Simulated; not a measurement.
Base system: YAl3 (space group P6_3/mmc, No. 194; a = 6.208 Å, c = 4.593 Å; a cell from a computed database, its experimental status unchecked).

Method: PBEsol (PAW, without spin-orbit coupling).

One change was made to it. Results:

The c/a ratio shrinks by 0.0175 to 0.722; the shortest interatomic distance drops by 1.8 pm (275.4 pm → 273.6 pm); the density rises by 2.96 g/cm³ to 6.64 g/cm³.

**Question.** Which of these changes matches the shifts?
A. Al → P
B. Y → Rb
C. Al → Ga

**Answer.** C, Al → Ga. For comparison, the c/a ratio in the other runs: Y → Rb gives 0.580; Al → P gives 0.934.

Whether these cells are dynamically stable was not tested. As relaxed here, RbAl3 and YP3 are hypothetical phases, not in the database extracts checked. For YGa3 in this form, whether it has been made was not checked. All final runs are without spin polarisation. RbAl3 and YP3 changed shape or symmetry markedly on relaxing and may have left the parent's structure type.
